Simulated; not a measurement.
Cell and atoms of amorphous IGZO (In$_{17}$Ga$_{17}$Zn$_{17}$O$_{67}$):

```yaml
crystal:
  lattice:
    - [11.58490, 0.12185, -0.17320]
    - [0.12185, 11.19410, -0.05610]
    - [-0.17320, -0.05610, 11.33809]
  atoms:
    - { symbol: In, position: [0.72861, 0.73545, 0.77606] }
    - { symbol: In, position: [0.96514, 0.90423, 0.69059] }
    - { symbol: In, position: [0.91757, 0.96114, 0.02269] }
    - { symbol: In, position: [0.83341, 0.46198, 0.39663] }
    - { symbol: In, position: [0.76528, 0.74631, 0.44877] }
    - { symbol: In, position: [0.08474, 0.79389, 0.45105] }
    - { symbol: In, position: [0.52665, 0.54691, 0.86543] }
    - { symbol: In, position: [0.26354, 0.45059, 0.69082] }
    - { symbol: In, position: [0.71210, 0.63285, 0.09640] }
    - { symbol: In, position: [0.76833, 0.18373, 0.22362] }
    - { symbol: In, position: [0.40711, 0.77790, 0.05593] }
    - { symbol: In, position: [0.96590, 0.41771, 0.14192] }
    - { symbol: In, position: [0.97905, 0.68336, 0.93939] }
    - { symbol: In, position: [0.92732, 0.14888, 0.51784] }
    - { symbol: In, position: [0.46148, 0.96219, 0.80810] }
    - { symbol: In, position: [0.08799, 0.24322, 0.92056] }
    - { symbol: In, position: [0.33608, 0.03244, 0.34572] }
    - { symbol: Ga, position: [0.43358, 0.18826, 0.57728] }
    - { symbol: Ga, position: [0.98354, 0.34584, 0.67034] }
    - { symbol: Ga, position: [0.35211, 0.29805, 0.91874] }
    - { symbol: Ga, position: [0.17051, 0.89814, 0.17685] }
    - { symbol: Ga, position: [0.65444, 0.91911, 0.18032] }
    - { symbol: Ga, position: [0.30209, 0.67729, 0.53590] }
    - { symbol: Ga, position: [0.70898, 0.99001, 0.68066] }
    - { symbol: Ga, position: [0.97572, 0.68486, 0.22771] }
    - { symbol: Ga, position: [0.64817, 0.07723, 0.97051] }
    - { symbol: Ga, position: [0.23958, 0.31311, 0.17930] }
    - { symbol: Ga, position: [0.21115, 0.53117, 0.96277] }
    - { symbol: Ga, position: [0.81254, 0.45359, 0.86987] }
    - { symbol: Ga, position: [0.55821, 0.25878, 0.78879] }
    - { symbol: Ga, position: [0.23386, 0.76514, 0.78902] }
    - { symbol: Ga, position: [0.63993, 0.34296, 0.03415] }
    - { symbol: Ga, position: [0.61265, 0.04130, 0.40031] }
    - { symbol: Ga, position: [0.57228, 0.56506, 0.54901] }
    - { symbol: Zn, position: [0.84346, 0.16993, 0.82730] }
    - { symbol: Zn, position: [0.89162, 0.95266, 0.34065] }
    - { symbol: Zn, position: [0.60525, 0.47243, 0.29028] }
    - { symbol: Zn, position: [0.18689, 0.98536, 0.90962] }
    - { symbol: Zn, position: [0.49607, 0.74878, 0.31309] }
    - { symbol: Zn, position: [0.05108, 0.15584, 0.26469] }
    - { symbol: Zn, position: [0.50522, 0.86045, 0.54392] }
    - { symbol: Zn, position: [0.35643, 0.41864, 0.41810] }
    - { symbol: Zn, position: [0.09555, 0.44369, 0.42327] }
    - { symbol: Zn, position: [0.68982, 0.28425, 0.52702] }
    - { symbol: Zn, position: [0.37453, 0.07472, 0.06826] }
    - { symbol: Zn, position: [0.23303, 0.60990, 0.27949] }
    - { symbol: Zn, position: [0.25919, 0.94861, 0.61366] }
    - { symbol: Zn, position: [0.17804, 0.20955, 0.54011] }
    - { symbol: Zn, position: [0.42098, 0.51183, 0.13101] }
    - { symbol: Zn, position: [0.96672, 0.60502, 0.64216] }
    - { symbol: Zn, position: [0.49643, 0.24470, 0.25960] }
    - { symbol: O, position: [0.63431, 0.90037, 0.79205] }
    - { symbol: O, position: [0.21529, 0.42508, 0.29823] }
    - { symbol: O, position: [0.88539, 0.72687, 0.09640] }
    - { symbol: O, position: [0.41658, 0.40003, 0.80162] }
    - { symbol: O, position: [0.73892, 0.95273, 0.04648] }
    - { symbol: O, position: [0.12561, 0.75073, 0.23961] }
    - { symbol: O, position: [0.43204, 0.14169, 0.74313] }
    - { symbol: O, position: [0.19117, 0.38902, 0.85567] }
    - { symbol: O, position: [0.07851, 0.46313, 0.61338] }
    - { symbol: O, position: [0.59725, 0.00923, 0.56359] }
    - { symbol: O, position: [0.26118, 0.83035, 0.47666] }
    - { symbol: O, position: [0.08945, 0.26868, 0.11966] }
    - { symbol: O, position: [0.66328, 0.39141, 0.85834] }
    - { symbol: O, position: [0.31141, 0.32475, 0.55656] }
    - { symbol: O, position: [0.09476, 0.90914, 0.03218] }
    - { symbol: O, position: [0.04892, 0.74899, 0.62704] }
    - { symbol: O, position: [0.32646, 0.85841, 0.90017] }
    - { symbol: O, position: [0.63691, 0.31865, 0.20325] }
    - { symbol: O, position: [0.92504, 0.77737, 0.35528] }
    - { symbol: O, position: [0.51011, 0.25110, 0.96039] }
    - { symbol: O, position: [0.36585, 0.60793, 0.96742] }
    - { symbol: O, position: [0.41369, 0.55760, 0.50940] }
    - { symbol: O, position: [0.87356, 0.59092, 0.80155] }
    - { symbol: O, position: [0.06263, 0.24868, 0.41543] }
    - { symbol: O, position: [0.97642, 0.10122, 0.91544] }
    - { symbol: O, position: [0.65068, 0.44636, 0.46080] }
    - { symbol: O, position: [0.50581, 0.00308, 0.98971] }
    - { symbol: O, position: [0.25893, 0.15377, 0.94292] }
    - { symbol: O, position: [0.48314, 0.16319, 0.41464] }
    - { symbol: O, position: [0.47962, 0.91697, 0.37381] }
    - { symbol: O, position: [0.75015, 0.15041, 0.42125] }
    - { symbol: O, position: [0.37653, 0.66597, 0.21631] }
    - { symbol: O, position: [0.67685, 0.13067, 0.81230] }
    - { symbol: O, position: [0.32789, 0.92278, 0.15201] }
    - { symbol: O, position: [0.06550, 0.20170, 0.66707] }
    - { symbol: O, position: [0.07280, 0.54091, 0.05071] }
    - { symbol: O, position: [0.65095, 0.67561, 0.92760] }
    - { symbol: O, position: [0.91564, 0.05652, 0.20687] }
    - { symbol: O, position: [0.98837, 0.96980, 0.49275] }
    - { symbol: O, position: [0.98509, 0.53271, 0.29471] }
    - { symbol: O, position: [0.30455, 0.39622, 0.05490] }
    - { symbol: O, position: [0.81781, 0.46781, 0.03502] }
    - { symbol: O, position: [0.87740, 0.32513, 0.27172] }
    - { symbol: O, position: [0.15587, 0.92004, 0.74793] }
    - { symbol: O, position: [0.84351, 0.59418, 0.52484] }
    - { symbol: O, position: [0.85995, 0.32830, 0.55909] }
    - { symbol: O, position: [0.92219, 0.33350, 0.82438] }
    - { symbol: O, position: [0.72348, 0.90437, 0.33892] }
    - { symbol: O, position: [0.29901, 0.08669, 0.52607] }
    - { symbol: O, position: [0.90292, 0.84198, 0.86115] }
    - { symbol: O, position: [0.28958, 0.63891, 0.69457] }
    - { symbol: O, position: [0.85444, 0.06574, 0.67872] }
    - { symbol: O, position: [0.56187, 0.28586, 0.62627] }
    - { symbol: O, position: [0.60208, 0.60533, 0.70340] }
    - { symbol: O, position: [0.57485, 0.77828, 0.15411] }
    - { symbol: O, position: [0.17771, 0.60987, 0.44467] }
    - { symbol: O, position: [0.74241, 0.20319, 0.03047] }
    - { symbol: O, position: [0.44714, 0.41863, 0.28072] }
    - { symbol: O, position: [0.78849, 0.83365, 0.62457] }
    - { symbol: O, position: [0.15784, 0.01556, 0.29287] }
    - { symbol: O, position: [0.39837, 0.85594, 0.66912] }
    - { symbol: O, position: [0.60658, 0.07373, 0.22667] }
    - { symbol: O, position: [0.57172, 0.49851, 0.05723] }
    - { symbol: O, position: [0.58446, 0.71549, 0.46755] }
    - { symbol: O, position: [0.34035, 0.18061, 0.20559] }
    - { symbol: O, position: [0.14368, 0.66337, 0.87424] }
    - { symbol: O, position: [0.72658, 0.59308, 0.27922] }
```

Method: PBE, scalar-relativistic without spin-orbit coupling (plane waves to 420 eV, PAW). Neutral PBE cell, relaxed on the zone centre alone; sampling for pressure and energy: a 2×2×2 Γ-centred mesh; Fermi-Dirac width 0.02 eV; no spin polarisation. The usual formal charges leave 2 electrons over, so the level spacing at the Fermi energy parts defect or band states and needn't be the band gap.

It comes from a first-principles melt-quench run, relaxed afterwards. The hot cell started wider than the set density and was brought back towards it in steps. It is a model cell: composition and starting density were chosen by hand, and all elements were melted together. No dispersion term was used. Its density started from a set value of 6.01 and ended at 6.01 g/cm³. Cooling (nominally 290 K/ps over its main leg) ran many orders faster than in experiment, which tends to leave more defects and strain. A cell of this size samples the disorder only roughly. The volume was held where the preparation left it and the shape relaxed.

Task: Give the pressure, the energy against reference phases and the spacing of the highest filled and lowest empty levels.

Result: 
```json
{
  "Pressure on a 2×2×2 Γ-centred mesh": "18.0 kbar",
  "Largest force and stress component on that mesh (the relaxation ran on the zone centre alone)": "0.11 eV/Å and 1.8 GPa",
  "Energy relative to spinel ZnGa2O4 + bixbyite In2O3 + wurtzite ZnO + tetragonal indium (lowest mix at this level among the phases computed, not always the ambient ones)": "152 meV/atom",
  "Level spacing at the Fermi energy on a 2×2×2 Γ-centred mesh (PBE)": "within the smearing (under twice its width)"
}
```

Task: At PBE and the zone centre, how localised are the states just below and above the Fermi level (participation number: the atoms over which a state spreads)?

Result: The highest filled state is spread over 105.3 atoms' worth, largest on In16, with weights by element (charge in smoothed Voronoi cells) O 0.51, In 0.22, Zn 0.15. The lowest empty state is spread over 23.7 atoms' worth, largest on In16, with weights by element (charge in smoothed Voronoi cells) O 0.58, In 0.29, Zn 0.07.

The spare electrons fill defect levels or the bottom of the conduction band, and on the 2×2×2 mesh the levels at the Fermi energy are partly filled.

Cut-offs for bonds: In-In 3.12 Å, In-Ga 2.90 Å, In-Zn 2.90 Å, In-O 2.66 Å, Ga-Ga 2.68 Å, Ga-Zn 2.68 Å, Ga-O 2.34 Å, Zn-Zn 2.68 Å, Zn-O 2.42 Å, O-O 1.58 Å. Two cations that share two anions don't count as bonded, nor two that share one unless they lie closer than In-In 3.04 Å, In-Ga 2.82 Å, In-Zn 2.82 Å, Ga-Ga 2.61 Å, Ga-Zn 2.61 Å, Zn-Zn 2.61 Å.
